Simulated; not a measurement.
Input and output of a zone-centre phonon calculation for CdHgSe2 (R3m, 4 atoms in the cell).

Computed with LDA (PW92), default PAW files made with PBE (plane waves).

```yaml
crystal:
  lattice:
    - [2.17039, 1.25308, 7.08105]
    - [-2.17039, 1.25308, 7.08105]
    - [0.00000, -2.50615, 7.08105]
  atoms:
    - { symbol: Cd, position: [0.50033, 0.50033, 0.50033] }
    - { symbol: Hg, position: [0.99985, 0.99985, 0.99985] }
    - { symbol: Se, position: [0.87420, 0.87420, 0.87420] }
    - { symbol: Se, position: [0.37560, 0.37560, 0.37560] }
```

Reference input (self-consistent single point, DFT, LDA (PW92), plane waves, default PAW files made with PBE): basis.ecutwfc = 30.9 Ry; kpoints.mp_grid.grid = 8 8 8; hamiltonian.xc = lda; hamiltonian.pseudopotentials = {kind: paw} (the program's default PAW files); scf.occupations.method = gaussian; scf.occupations.width = 0.0073 Ry. This run's input differs from it in these lines:

Input:
```diff
@@ -12,3 +12,3 @@
 basis:
-  ecutwfc: 30.9 Ry
+  ecutwfc: 15.4 Ry
 kpoints:
@@ -20,6 +20,4 @@
   occupations: { method: gaussian, width: 0.0073 Ry }
-output:
-  forces: true
-  eigenvalues: true
-  stress: true
+phonons:
+  method: dfpt
```

Log, with long lists cut:

```
SCF iter   1: F=—  HF=-32390.364241 eV  |F-HF|=—  |Δ(HF+E_count)|=         —  Δρ=7.55e-2  dr2=3.30e0  ethr=1.77e-3  ⟨swp⟩=6.3  Hψ=23417  notcnv=0  defer=46
all-band conjugate gradients solve this SCF's bands
preconditioner: auto → Resta (q_TF=auto, 2.521 Å⁻¹)
SCF iter   2: F=—  HF=-32387.983241 eV  |F-HF|=—  |Δ(HF+E_count)|=    2.38e0  Δρ=2.36e-2  dr2=2.25e-1  ethr=1.77e-3  ⟨swp⟩=2.0  Hψ=13951  notcnv=0  defer=396
   [... lines left out ...]
SCF iter   9: F=—  HF=-32387.787346 eV  |F-HF|=—  |Δ(HF+E_count)|=   1.12e-8  Δρ=1.18e-6  dr2=2.59e-9  ethr=3.53e-11  ⟨swp⟩=2.0  Hψ=10405  notcnv=0  defer=396
SCF iter  10: F=—  HF=-32387.787346 eV  |F-HF|=—  |Δ(HF+E_count)|=  9.46e-11  Δρ=4.08e-7  dr2=3.01e-10  ethr=3.60e-12  ⟨swp⟩=2.0  Hψ=10405  notcnv=0  defer=396
SCF iter  11: F=—  HF=-32387.787346 eV  |F-HF|=—  |Δ(HF+E_count)|=  7.28e-11  Δρ=1.15e-7  dr2=2.16e-11  ethr=1.00e-12  ⟨swp⟩=2.0  Hψ=7719  notcnv=0  defer=396
SCF iter  12: F=-32387.787346 eV  HF=-32387.787346 eV  |F-HF|=1.09e-11  |Δ(HF+E_count)|=  1.09e-11  Δρ=3.17e-8  dr2=1.93e-12  ethr=1.00e-12  ⟨swp⟩=9.2  Hψ=26681  notcnv=0
SCF 1 converged in 12 iterations: F = -32387.787346 eV  dr2 = 1.93e-12
DFPT response loops at Γ: preconditioner auto → none (partly filled bands, converged f_vac=0.191); β = 0.50; Broyden in place of MSR1
Free energy (F): -32387.787346 eV
Internal energy: -32387.786839 eV  (E = F + TS)
E sigma→0 (E₀):  -32387.787092 eV
Entropy (-TS):   -0.000507 eV (-0.127 meV/atom)
Fermi energy:    7.430508 eV
--- Phonons (Γ-DFPT): 8 representative perturbations + reference, on 150 of 512 k-points (Σ response iterations 42) ---
  k mesh reduced under 2 symmetry operations, with k and −k counted as one. Each operation leaves every solved perturbation unchanged …
  ASR residual: 2.012e-4 → 0.000e0 eV/Å²; symmetrization residual: 7.476e-5 eV/Å²
  ASR residual per site (eV/Å²): 2.01e-4 2.72e-5 7.28e-5 9.00e-5
  Γ frequencies (cm⁻¹): 0.00 0.00 0.00 4.90 4.90 110.59 142.18 142.18 155.90 178.87 178.87 183.12
  non-analytic LO–TO correction: not included (Born effective charges unavailable; polar crystals: no LO–TO splitting at Γ)
```

The run converged in 12 iterations. 

Summary of the result:
Free energy E − TS (on the zero of these files): -32387.7873 eV
Fermi level (on the code's own zero): 7.43 eV
Zone-centre frequencies (cm⁻¹; negative means imaginary): 0, 0, 0, 5, 5, 111, 142, 142, 156, 179, 179, 183

The starting cell comes from a database of computed structures (which also holds hypothetical and non-ambient phases and stackings), without a prior relaxation at this level. Its lattice was rescaled by up to half a per cent. The cutoff is only half the one recommended for these files, and the total energy is far from converged: at 30.9 Ry it is -32408.24 eV. The frequencies are therefore not converged values for this crystal, and the soft pair at 5 cm⁻¹ in particular can't be trusted, nor taken as a sign of a near-instability.

Cost on one core of a shared machine: roughly 8 min.
